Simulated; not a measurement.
We consider SrSnO₃ (I4/mcm, No. 140, 10 atoms in the cell; start mp-12867; a measured phase of this formula has another space group), described by r²SCAN (PAW).

Numerical settings: plane-wave cutoff 500 eV, 10×10×10 k mesh, Fermi–Dirac smearing 0.05 eV, scalar-relativistic PAW data made under PBE.

Cell (relaxed at this level):

```yaml
crystal:
  lattice:
    - [-2.83759, 2.83759, 4.11260]
    - [2.83759, -2.83759, 4.11260]
    - [2.83759, 2.83759, -4.11260]
  atoms:
    - { symbol: Sr, position: [0.75000, 0.25000, 0.50000] }
    - { symbol: Sr, position: [0.25000, 0.75000, 0.50000] }
    - { symbol: Sn, position: [0.00000, 0.00000, 0.00000] }
    - { symbol: Sn, position: [0.50000, 0.50000, 0.00000] }
    - { symbol: O, position: [0.30217, 0.80217, 0.10434] }
    - { symbol: O, position: [0.69783, 0.19783, 0.89566] }
    - { symbol: O, position: [0.80217, 0.69783, 0.50000] }
    - { symbol: O, position: [0.19783, 0.30217, 0.50000] }
    - { symbol: O, position: [0.25000, 0.25000, 0.00000] }
    - { symbol: O, position: [0.75000, 0.75000, 0.00000] }
```

Task: Give the computed band gap.

Result: 
- band gap: 2.55 eV (on the SCF k mesh)

Note: the relaxation could not lower the start's symmetry, so the cell can be a saddle point above a distorted one.

Spin–orbit coupling is not included.

A start named mp-… is a Materials Project structure, which need not be a measured phase.

The program is a code for electronic structure.
